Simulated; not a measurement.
```yaml
crystal:
  lattice:
    - [4.21475, 0.00000, 0.00000]
    - [0.00000, 4.21475, 0.00000]
    - [0.00000, 0.00000, 19.27905]
  atoms:
    - { symbol: Ga, position: [0.00000, 0.00000, 0.99906] }
    - { symbol: Sb, position: [0.50000, 0.00000, 0.08243] }
    - { symbol: Ga, position: [0.50000, 0.50000, 0.16550] }
    - { symbol: Sb, position: [0.00000, 0.50000, 0.24872] }
    - { symbol: Ga, position: [0.00000, 0.00000, 0.33199] }
    - { symbol: Sb, position: [0.50000, 0.00000, 0.41517] }
    - { symbol: Ga, position: [0.50000, 0.50000, 0.49851] }
    - { symbol: Sb, position: [0.00000, 0.50000, 0.58167] }
    - { symbol: Ga, position: [0.00000, 0.00000, 0.66515] }
    - { symbol: Sb, position: [0.50000, 0.00000, 0.74758] }
    - { symbol: In, position: [0.50000, 0.50000, 0.84319] }
    - { symbol: As, position: [0.00000, 0.50000, 0.92700] }
```

Calculation: PBE (plane waves to 420 eV, PAW). Spin–orbit coupling is left out; with elements this heavy it can move edges by tenths of an eV. Its k-point mesh 7×7×2, Fermi–Dirac width 0.01 eV.

**Question.** This cell holds two materials in layers. Name them, and give its gap.

**Answer.** A (001) superlattice of 5 double layers of GaSb and 1 of InAs (both in the zinc blende type), in-plane lattice that of InP; the cell holds Ga5Sb5In1As1; its two interfaces are unlike, and offsets are their mean.
* **strain of bulk GaSb held on this lattice, in plane and along the normal**: -4.09 %, then +3.34 %
* **strain of bulk InAs held on this lattice, in plane and along the normal**: -3.66 %, then +3.74 %
* **PBE gap of the superlattice over the mesh and listed points off it**: under 0.05 eV
